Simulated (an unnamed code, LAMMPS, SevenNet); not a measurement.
**How well does each level of theory give the lattice parameter c of L1₀ (CuAu-type) CuAu?**

Reference value: 3.67 Å (measured, temperature not stated, no zero-point or thermal correction; as tabulated in Mehl et al. (2016), arXiv:1607.02532).

| level (code) | value (Å) | difference (%) |
|---|---|---|
| Lennard-Jones jacobson2022 (LAMMPS) | 3.624 | -1.25 |
| SevenNet-l3i5 | 3.646 | -0.65 |
| LDA (unnamed code) | 3.547 | -3.35 |
| PBE (unnamed code) | 3.661 | -0.25 |
| PBEsol (unnamed code) | 3.599 | -1.93 |
| PBEsol+SOC (unnamed code) | 3.619 | -1.39 |
| rVV10 (unnamed code) | 3.575 | -2.59 |
| r²SCAN (unnamed code) | 3.586 | -2.29 |
| r²SCAN+SOC (unnamed code) | 3.614 | -1.53 |
| B3LYP (VWN-RPA form) (unnamed code) | 3.586 | -2.29 |
| HSE06 (unnamed code) | 3.533 | -3.73 |
| PBE0 (unnamed code) | 3.522 | -4.03 |

The reference's temperature isn't stated, so close values are not ranked against it. Off by more than 1.75 %, or 2.45 % on the side where a correction would as a rule narrow the miss (bounds picked here): PBE0 (-4.03 %), HSE06 (-3.73 %), LDA (-3.35 %), rVV10 (-2.59 %).

The measured value isn't corrected to a static lattice, so vibrations enter the comparison.  Density-functional levels without +SOC have no spin–orbit coupling. Lennard-Jones jacobson2022: the pair parameters belong to the elements and are mixed by rule. B3LYP (VWN-RPA form), HSE06, PBE0: exact exchange on metals is sensitive to the k mesh, which is 10×10×8 here. Cutoffs and k meshes differ between the levels. The unnamed code's density-functional and Hartree–Fock values are scalar-relativistic unless marked +SOC, with PAW data made under PBE.

Empirical potentials (Lennard-Jones jacobson2022) are fitted to chosen data: where that held the value shown, agreement is built in, and what lay outside the fit can be far off. Machine-learned potentials (SevenNet-l3i5) are trained on DFT data: a solid inside that data is no test of them.

Differences are worked out from the printed values.

The unnamed code is an electronic-structure program.
